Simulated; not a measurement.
By hand: surface energy of the Sb(0001) slab, the mean of its two faces

Consider the surface energy of the Sb(0001) slab, the mean of its two faces. Reaction: 8 Sb (R-3m) → cell A.

A: a slab of Sb (R-3m) cut along (0001), 8 atoms, hexagonal cell of 4.32 Å (16.2 Å²), symmetry P-3m1, 12.7 Å thick under 16 Å of vacuum, in-plane vectors held at the crystal's; planes from bottom to top: Sb × 8, in four puckered layers of two planes each, with weaker, longer bonds between layers than within them; all atoms within 0.5 Å of the crystal's sites, so no reconstruction; spin state with PBE: run without spin.

Method: PAW, neutral cells at 0 K with nuclei at rest, on structures from PBE+D3(BJ). The program runs with its default PAW set. Other levels take these structures. The lattices are those relaxed with PBE+D3(BJ), so at other levels the solids can be strained. Spin-orbit coupling is left out.

Total energies of the cells in eV, at zero smearing width. They compare only within one column; the weights balance every element.

```
cell              atoms  weight     r2SCAN+D4
----------------  -----  ------  ------------
A: Sb(0001) slab      8      +1  -51993.80132
Sb (R-3m)             2      −4  -12998.57371
```

r2SCAN+D4: (-51993.80132) − 4 × (-12998.57371) = 0.4935 eV; dividing by 2 × 16.188 Å² and converting at 16.022 J/m² per eV/Å² gives 0.24 J/m².
